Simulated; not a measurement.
Input and output of a self-consistent single point for PbI2 (R-3m, 6 atoms in the cell) (unnamed code).

Level of theory: PBE0, default PAW files made with PBE (plane waves; the unnamed code).

```xyz
6
Lattice="2.3391 1.3505 14.9403 -2.3391 1.3505 14.9403 0.0000 -2.7010 14.9403" Properties=species:S:1:pos:R:3 pbc="T T T"
Pb     0.0000     0.0000    26.1324
Pb     0.0000     0.0000    18.6886
I      0.0000     0.0000     5.6249
I      0.0000     0.0000    39.1961
I      0.0000     0.0000    13.0679
I      0.0000     0.0000    31.7531
```

Reference input (self-consistent single point, DFT, HSE06, plane waves, default PAW files made with PBE): basis.ecutwfc = 420 eV; kpoints.mp_grid.grid = 3 3 3; hamiltonian.xc = hse06; hamiltonian.pseudopotentials = {kind: paw} (the program's default PAW files); scf.occupations.method = gaussian; scf.occupations.width = 0.01 eV. This run's input differs from it in these lines:

Unnamed-code input:
```diff
@@ -19,3 +19,3 @@
 hamiltonian:
-  xc: hse06
+  xc: pbe0
   pseudopotentials:
```

Output, abridged:

```
   [... inner SCF lines left out ...]
SCF 1 stopped early in 4 iterations: F = -53868.477723 eV  dr2 = 1.10e-4
Functional: x = 0.75 pbe(κ = 0.804, μ = 0.2195149727645171) + 0.25 exact, c = pbe(β = 0.06672455060314922)
Exchange kernel: α = 0.2500, full range, Wigner–Seitz truncation, v(0) = 11382.2665 eV·Å³, q-mesh 3×3×3, nearest image of the exchange supercell L = 14.03 Å, …
SCF 2 stopped early in 8 iterations: F = -53884.869891 eV  dr2 = 5.38e-6
hybrid outer 1: dexx = +2.519e-2 eV, tail = 6.27e-5 eV
   [... lines left out ...]
hybrid outer 2: dexx = +9.037e-7 eV, tail = 4.61e-8 eV, Δε = 3.27e-3 eV (about 1.18e-4 eV left of the loop's levels), ΔF = 1.79e-2 eV/Å (tail 2.90e-3)
Exchange kernel: α = 0.2500, full range, Wigner–Seitz truncation, v(0) = 11382.2665 eV·Å³, q-mesh 3×3×3, nearest image of the exchange supercell L = 14.03 Å, …
SCF 4 converged in 2 iterations: F = -53884.869447 eV  dr2 = 4.26e-10
hybrid outer 3: dexx = +6.108e-10 eV, tail = 1.06e-9 eV, Δε = 2.15e-5 eV (about 6.44e-6 eV left of the loop's levels), ΔF = 4.25e-4 eV/Å (tail 2.83e-4)
solve of the band table under the exchange operator …
hybrid SCF converged: 3 outer / 15 inner (+4 warm-up), last move |dexx| = 6.11e-10 eV, tail = 1.06e-9 eV
Stability not checked (fock_operator)
Free energy (F): -53884.869447 eV
Frozen-core exchange: fock
Internal energy: -53884.869447 eV  (E = F + TS)
E sigma→0 (E₀):  -53884.869447 eV
Fermi energy:    4.606993 eV
--- Forces (eV/Å), atoms counted from 1 ---
   [... lines left out ...]
  atom   6  I      0.00000000    -0.00000000     0.21510804
--- Stress (GPa, compression-positive) ---
       -0.666682       0.000000       0.000000
        0.000000      -0.666682       0.000000
       -0.000000       0.000000      -0.751982
  P = ⅓ Tr σ = -0.6951 GPa (-6.951 kbar)
  The stress holds the Pulay correction. Without it, at fixed plane waves, as pw.x and ABINIT print it: P = -0.7118 GPa
```

The run converged, with 19 iterations in all over 4 SCF loops. Against the reference run the pressure moves little (-0.67 to -0.70 GPa), the largest force moves little (0.212 to 0.216 eV/Å) and the gap on the mesh goes from 3.157 to 3.822 eV.

The starting cell comes from a database of computed structures (which also holds hypothetical and non-ambient phases and stackings), without a prior relaxation at this level. Its lattice was rescaled by a random factor within 2.5 % of one. Spin-orbit coupling is off. The unnamed code's pressure includes its estimate of the finite-basis (Pulay) stress.

Cost on one core of a shared machine: roughly 4 min.
